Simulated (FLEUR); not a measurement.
Input and output of a self-consistent single point for MgF2 (Pnnm, 6 atoms in the cell) (FLEUR).

Method: FLEUR with PBEsol, all-electron FLAPW (FLEUR), scalar-relativistic valence.

```yaml
crystal:
  lattice:
    - [4.57943, 0.00000, 0.00000]
    - [0.00000, 4.66913, 0.00000]
    - [0.00000, 0.00000, 3.04935]
  atoms:
    - { symbol: Mg, position: [0.50000, 0.50000, 0.50000] }
    - { symbol: Mg, position: [0.00000, 0.00000, 0.00000] }
    - { symbol: F, position: [0.78583, 0.17982, 0.50000] }
    - { symbol: F, position: [0.21417, 0.82018, 0.50000] }
    - { symbol: F, position: [0.28583, 0.32018, 0.00000] }
    - { symbol: F, position: [0.71417, 0.67982, 0.00000] }
```

Reference input (self-consistent single point, DFT, LDA (Perdew-Zunger), all-electron FLAPW (FLEUR), scalar-relativistic valence): Kmax = 4.3 1/bohr; GmaxXC = 15 1/bohr; xcFunctional = pz; jspins = 1; l_soc = F; mode = hist; fermiSmearingEnergy = 0.0001 Htr; mesh (inpgen div1-3) = 6 6 9; inpgen gamma flag = true; Gmax = 15 1/bohr; numbands = 0; maxIterBroyd = 99. This run's input differs from it in these lines:

```diff
@@ -18,3 +18,3 @@
 &comp jspins=1 /
-&exco xctyp='pz' /
+&exco xctyp='PBEs' /
 &kpt div1=6 div2=6 div3=9 gamma=t /
@@ -31,3 +31,3 @@
       <coreElectrons ctail="T" frcor="F" kcrel="0" coretail_lmax="0"/>
-      <xcFunctional name="pz" relativisticCorrections="F"/>
+      <xcFunctional name="PBEs" relativisticCorrections="F"/>
       <magnetism jspins="1"/>
```

Output (repeated stretches shortened):

```
 Iteration:     1   Distance:      17.03187241 me/bohr^3
 Iteration:     2   Distance:      14.77731597 me/bohr^3
 Iteration:     3   Distance:       5.65638695 me/bohr^3
 Iteration:     4   Distance:       3.35008811 me/bohr^3
 Iteration:     5   Distance:       0.71523560 me/bohr^3
   [... 6 lines left out ...]
 Iteration:    12   Distance:       0.00039836 me/bohr^3
 Iteration:    13   Distance:       0.00002262 me/bohr^3
 Iteration:    14   Distance:       0.00002131 me/bohr^3
 Iteration:    15   Distance:       0.00000074 me/bohr^3
 Reset of history
 Run finished successfully
 Stop message:
   Structural relaxation: new displacements generated

[file out, last iteration]
             iter=     16
[...]
          total density-effective poten   -1.2071482047E+03
          total charge density-energy d   -7.2645596826E+01
 Updated energy parameters for spin:           1
[...]
 fermi energy and band-weighting factors:

[...]
FERMIE:
          first approx. to ef    (T=0)  :  -0.006841 htr   (energy of the highest occ. eigenvalue)
          number of occ. states  (T=0)  :       1920
          first approx. to seigv (T=0)  : -34.432385 htr
          sum of weights of occ. states :  24.000000
          sum of semicore charge        :   0.000000 e
FERHIS:  Fermi-Energy by histogram:
          bandgap                     :   0.263123 htr
   [... lines left out ...]
          charge neutrality (T=0)     :   0.000000    (zero if the highest occ. eigenvalue is "entirely" occupied)
 Direct bandgap for spin            1 :   0.26312317563072807       Htr
 ---->    free energy=                      -798.6495964356 htr
   [... lines left out ...]
      extrapolation for T->0
 ---->    total electron energy=            -798.6495964356 htr
 ***** TOTAL FORCES ON ATOMS *****
 TOTAL FORCE FOR ATOM TYPE=  1  X=  4.327   Y=  4.412   Z=  2.881
                       FX_TOT= 0.000000 FY_TOT= 0.000000 FZ_TOT= 0.000000
 TOTAL FORCE FOR ATOM TYPE=  2  X= -1.853   Y=  1.587   Z=  2.881
                       FX_TOT= 0.000851 FY_TOT= 0.000619 FZ_TOT= 0.000000
```

The run converged in 15 iterations. FLEUR gives forces in its relaxation mode, with a further iteration, so its stop message speaks of a relaxation. Against the reference run the largest force goes from 0.095 to 0.054 eV/Å and the gap on the mesh goes from 6.979 to 7.160 eV.

The starting cell comes from a database of computed structures (which also holds hypothetical and non-ambient phases and stackings), without a prior relaxation at this level. Its lattice was rescaled by a random factor within 2.5 % of one. Values depend on the basis (sphere radii, cutoffs, local orbitals), which need not be converged.

Cost on one core of a shared machine: roughly 6 min.
